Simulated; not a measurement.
```yaml
crystal:
  lattice:
    - [0.00006, -0.00029, 7.67845]
    - [7.67869, -0.00030, 0.00006]
    - [-0.00030, 7.67974, -0.00029]
  atoms:
    - { symbol: Rh, position: [0.00003, 0.50097, 0.00003] }
    - { symbol: Ir, position: [0.99914, 0.75001, 0.25003] }
    - { symbol: Rh, position: [0.24930, 0.74985, 0.00037] }
    - { symbol: Ir, position: [0.99971, 0.99940, 0.00015] }
    - { symbol: Rh, position: [0.99926, 0.24997, 0.25003] }
    - { symbol: Ir, position: [0.00005, 0.50058, 0.50009] }
    - { symbol: Ir, position: [0.00059, 0.74989, 0.75012] }
    - { symbol: Rh, position: [0.24936, 0.24994, 0.99939] }
    - { symbol: Rh, position: [0.24967, 0.50072, 0.25047] }
    - { symbol: Rh, position: [0.24941, 0.74926, 0.49952] }
    - { symbol: Rh, position: [0.49979, 0.50032, 0.00028] }
    - { symbol: Ir, position: [0.50107, 0.75004, 0.24999] }
    - { symbol: Rh, position: [0.75082, 0.75014, 0.00076] }
    - { symbol: Rh, position: [0.99961, 0.99902, 0.49966] }
    - { symbol: Rh, position: [0.00036, 0.25036, 0.75011] }
    - { symbol: Rh, position: [0.24967, 0.99915, 0.24947] }
    - { symbol: Rh, position: [0.24951, 0.25085, 0.50046] }
    - { symbol: Ir, position: [0.24946, 0.50018, 0.74967] }
    - { symbol: Rh, position: [0.50046, 0.99974, 0.00073] }
    - { symbol: Rh, position: [0.50087, 0.24998, 0.25000] }
    - { symbol: Rh, position: [0.49986, 0.50036, 0.49974] }
    - { symbol: Rh, position: [0.49929, 0.74957, 0.74997] }
    - { symbol: Rh, position: [0.75050, 0.24970, 0.00117] }
    - { symbol: Ir, position: [0.75001, 0.50074, 0.25042] }
    - { symbol: Rh, position: [0.75086, 0.74981, 0.49928] }
    - { symbol: Rh, position: [0.24932, 0.99962, 0.75036] }
    - { symbol: Rh, position: [0.50039, 0.99976, 0.49929] }
    - { symbol: Rh, position: [0.49954, 0.25047, 0.74998] }
    - { symbol: Ir, position: [0.75012, 0.99918, 0.24956] }
    - { symbol: Rh, position: [0.75053, 0.25032, 0.49889] }
    - { symbol: Rh, position: [0.75080, 0.50024, 0.74949] }
    - { symbol: Rh, position: [0.75063, 0.99988, 0.75050] }
```

Calculation: PBE (plane waves to 420 eV, PAW). Scalar-relativistic, without spin–orbit coupling. Its k-point mesh 5×5×5, Fermi–Dirac width 0.05 eV.

### Question
The cell above is the relaxed one. Work out from it the composition and order of this alloy, its volume per atom and its bond lengths.

### Answer
A 32-atom cell of (Rh,Ir) started in the face-centred cubic structure, site fractions Rh 0.750, Ir 0.250, short-range order 0.00 among the nearest mixed sites of the first mixed sublattice (0 is random, a negative value favours unlike neighbours), space group P1 at the end.
- volume per atom: 14.15 Å³
- Rh–Rh bonds (within 1.22 times the sum of covalent radii): 2.717 Å on average, from 2.702 to 2.730 (108)
- Ir–Rh bonds (within 1.22 times the sum of covalent radii): 2.712 Å on average, from 2.702 to 2.722 (72)
- Ir–Ir bonds (within 1.22 times the sum of covalent radii): 2.709 Å on average, from 2.705 to 2.713 (12)
